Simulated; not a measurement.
Base system: CaSe in the rock salt structure (space group Fm-3m, No. 225; a = 5.869 Å). Axes: x, y, z lie along the cube axes.

All numbers come from DFT with PBEsol, PAW potentials and a 420 eV plane-wave cutoff, spin-orbit coupling left out.

The change: an isotropic linear strain of +3.00 %, atoms relaxed at fixed cell.

Problem. Predict the stress tensor and what it implies for the stiffness.

Solution. Stress of the strained cell less that of the base (GPa, compression positive):
```
  -3.84    0.00    0.00
   0.00   -3.84    0.00
   0.00    0.00   -3.84
```

Then B = −ΔP/(ΔV/V₀) with ΔV/V₀ = 0.0927 gives secant stiffness values (nonlinear terms included at this strain): B ≈ 41 GPa.

As a check, the harmonic strain energy −½ V₀ Δσ:ε is 27 meV/atom; the computed energy rise is 30 meV/atom.

Stability against distortions was not tested.
